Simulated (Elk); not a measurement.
Input and output of a self-consistent single point for CsI (P4mm, 2 atoms in the cell) (Elk)

Method of the run: PBEsol, all-electron FP-LAPW, Elk's shipped species files, default APW+lo basis in Elk.

The input file:

```
tasks
  0

xctype
  22

swidth
  0.000367493

maxscl
  100

avec
    8.6101402444    0.0000000000    0.0000000000
    0.0000000000    8.6101402444    0.0000000000
    0.0000000000    0.0000000000    8.6101402444

atoms
  2
  'Cs.in'
  1
  0.0000000000  0.0000000000  0.0109740000    0.0 0.0 0.0
  'I.in'
  1
  0.5000000000  0.5000000000  0.5000000000    0.0 0.0 0.0

ngridk
  3 3 3
```

The program printed (abridged):

```
│ Elk code version 10.2.4 │

All units are atomic (Hartree, Bohr, etc.)

│ Ground-state run starting from atomic densities │

Lattice vectors :
   8.610140244       0.000000000       0.000000000
   0.000000000       8.610140244       0.000000000
   0.000000000       0.000000000       8.610140244

Unit cell volume      :    638.3085713
Brillouin zone volume :   0.3886054873

Muffin-tin inner radius fraction :   0.1000000000E-01

Nuclei treated as point charges

Species :    1 (Cs)
 parameters loaded from : Cs.in
 name : caesium
 nuclear charge    :   -55.00000000
 electronic charge :    55.00000000
 atomic mass :    242271.8144
 muffin-tin radius :    2.800000000
 number of radial points in muffin-tin :    697
 atomic positions (lattice), magnetic fields (Cartesian) :
   1 :   0.00000000  0.00000000  0.00000000    0.00000000  0.00000000  0.00000000

Species :    2 (I)
 parameters loaded from : I.in
 name : iodine
 nuclear charge    :   -53.00000000
 electronic charge :    53.00000000
 atomic mass :    231332.6970
 muffin-tin radius :    2.600000000
 number of radial points in muffin-tin :    597
 atomic positions (lattice), magnetic fields (Cartesian) :
   1 :   0.50000000  0.50000000  0.48902600    0.00000000  0.00000000  0.00000000

Total number of atoms per unit cell :    2

Spin treatment :
 spin-unpolarised

Number of Bravais lattice symmetries :   48
Number of crystal symmetries         :    8
Crystal has no inversion symmetry
Complex Hermitian eigensolver will be used

k-point grid :      3     3     3
k-point offset :    0.000000000       0.000000000       0.000000000
k-point set is reduced with full crystal symmetry group
Total number of k-points :        9

Muffin-tin radius times maximum |G+k| :    7.000000000
 using average radius
Maximum |G+k| for APW functions       :    2.592592593
Maximum (1/2)|G+k|²                   :    3.360768176
Maximum |G| for potential and density :    12.00000000
 potential will be trimmed for |G| > 2 gkmax
Constant for pseudocharge density :    8
Radial integration step length :    4

G-vector grid sizes :     35    35    35
Number of G-vectors :    18805

Maximum angular momentum used for
 APW functions                      :    8
 outer part of muffin-tin           :    6
 inner part of muffin-tin           :    1

Total nuclear charge    :   -108.0000000
Total core charge       :    72.00000000
Total valence charge    :    36.00000000
Total excess charge     :    0.000000000
Total electronic charge :    108.0000000

Effective Wigner radius, rₛ :    1.121603710

Number of empty states         :    8
Total number of valence states :   26
Total number of core states    :   72

Total number of local-orbitals :   33

Exchange-correlation functional :     22     0     0
 PBEsol, Phys. Rev. Lett. 100, 136406 (2008)
 gradient requirement :    1
 generalised gradient approximation (GGA)

Smearing type :    3
 Fermi-Dirac
Smearing width :   0.3674930000E-03
Effective electronic temperature (K) :    116.0451112

Mixing type :    3
 Broyden mixing, J. Phys. A: Math. Gen. 17, L317 (1984)

Kohn-Sham potential initialised from atomic data

│ Self-consistent loop started │
│ Loop number : 1 │
 total energy                :     -14911.8835720
│ Loop number : 2 │
 total energy                :     -14911.8340083
RMS change in Kohn-Sham potential (target) :   0.9504567060E-01 (  0.1000000000E-05)
Absolute change in total energy (target)   :   0.4956371560E-01 (  0.1000000000E-03)
│ Loop number : 3 │
 total energy                :     -14911.5094295
RMS change in Kohn-Sham potential (target) :   0.9071461234E-01 (  0.1000000000E-05)
Absolute change in total energy (target)   :   0.3369697710     (  0.1000000000E-03)
│ Loop number : 4 │
 total energy                :     -14908.9042694
RMS change in Kohn-Sham potential (target) :   0.6138272976E-01 (  0.1000000000E-05)
Absolute change in total energy (target)   :    2.689402479     (  0.1000000000E-03)
│ Loop number : 5 │
 total energy                :     -14905.6348666
RMS change in Kohn-Sham potential (target) :   0.2418823188E-01 (  0.1000000000E-05)
Absolute change in total energy (target)   :    3.941753446     (  0.1000000000E-03)
│ Loop number : 6 │
 total energy                :     -14904.1390204
RMS change in Kohn-Sham potential (target) :   0.6793230369E-02 (  0.1000000000E-05)
Absolute change in total energy (target)   :    2.481284613     (  0.1000000000E-03)
│ Loop number : 7 │
 total energy                :     -14903.5286959
RMS change in Kohn-Sham potential (target) :   0.9885146964E-03 (  0.1000000000E-05)
Absolute change in total energy (target)   :    1.230645648     (  0.1000000000E-03)
│ Loop number : 8 │
 total energy                :     -14903.4775047
RMS change in Kohn-Sham potential (target) :   0.1801724335E-03 (  0.1000000000E-05)
Absolute change in total energy (target)   :   0.3588525707     (  0.1000000000E-03)
│ Loop number : 9 │
 total energy                :     -14903.4633430
RMS change in Kohn-Sham potential (target) :   0.6218883975E-04 (  0.1000000000E-05)
Absolute change in total energy (target)   :   0.1038748900     (  0.1000000000E-03)
│ Loop number : 10 │
 total energy                :     -14903.4582707
RMS change in Kohn-Sham potential (target) :   0.1340413638E-04 (  0.1000000000E-05)
Absolute change in total energy (target)   :   0.3104101620E-01 (  0.1000000000E-03)
│ Loop number : 11 │
 total energy                :     -14903.4577150
RMS change in Kohn-Sham potential (target) :   0.7398557710E-05 (  0.1000000000E-05)
Absolute change in total energy (target)   :   0.8315923824E-02 (  0.1000000000E-03)
│ Loop number : 12 │
 total energy                :     -14903.4573516
RMS change in Kohn-Sham potential (target) :   0.1690870407E-05 (  0.1000000000E-05)
Absolute change in total energy (target)   :   0.2442361776E-02 (  0.1000000000E-03)
│ Loop number : 13 │
 total energy                :     -14903.4573997
RMS change in Kohn-Sham potential (target) :   0.5801013827E-06 (  0.1000000000E-05)
Absolute change in total energy (target)   :   0.5625473423E-03 (  0.1000000000E-03)
│ Loop number : 14 │
 total energy                :     -14903.4574297
RMS change in Kohn-Sham potential (target) :   0.3175237933E-06 (  0.1000000000E-05)
Absolute change in total energy (target)   :   0.1105471038E-03 (  0.1000000000E-03)
│ Loop number : 15 │
 total energy                :     -14903.4574577
RMS change in Kohn-Sham potential (target) :   0.6395495605E-07 (  0.1000000000E-05)
Absolute change in total energy (target)   :   0.2870165190E-06 (  0.1000000000E-03)
Convergence targets achieved

│ Loop number : 16 │

Energies :
 Fermi                       :     0.729805895743E-01
 sum of eigenvalues          :     -9117.89092884
 electron kinetic            :      15832.8475460
 core electron kinetic       :      15404.1100750
 Coulomb                     :     -30367.9408595
 Coulomb potential           :     -24466.4012197
 nuclear-nuclear             :     -1080.05293480
 electron-nuclear            :     -34109.3746298
 Hartree                     :      4821.48670505
 Madelung                    :     -18134.7402497
 xc potential                :     -484.337255196
 exchange                    :     -361.802178307
 correlation                 :     -6.56196890063
 electron entropic           :    -0.874360521904E-12
 total energy                :     -14903.4574607

Density of states at Fermi energy :   0.2722404584E-06
 (states/Hartree/unit cell)

Estimated indirect band gap :   0.1405154712
 from k-point      1 to k-point      1
Estimated direct band gap   :   0.1405154712
 at k-point      1

Charges :
 core                        :    72.00000000
 valence                     :    36.00000000
 interstitial                :    4.040447170
 muffin-tins (core leakage)
  species :    1 (Cs)
   atom    1                 :    53.00420516     (  0.1243046627E-04)
  species :    2 (I)
   atom    1                 :    50.95534767     (  0.2028739597E-03)
 total in muffin-tins        :    103.9595528
 total calculated charge     :    107.9940489
 total charge                :    108.0000000
 error                       :   0.5951125243E-02

│ Self-consistent loop stopped │
```

The run converged in 16 iterations. The count includes the last loop, which Elk runs after its targets are met.

The starting cell has typed, rounded lattice constants, without a prior relaxation at this level. Its lattice was rescaled by up to half a per cent. One atom was moved a little off its site on purpose. Spin-orbit coupling is off. Values depend on the basis (sphere radii, cutoffs, local orbitals), which need not be converged. Another mesh or the band path of this cell gives a smaller gap, so this value is not converged in the mesh.
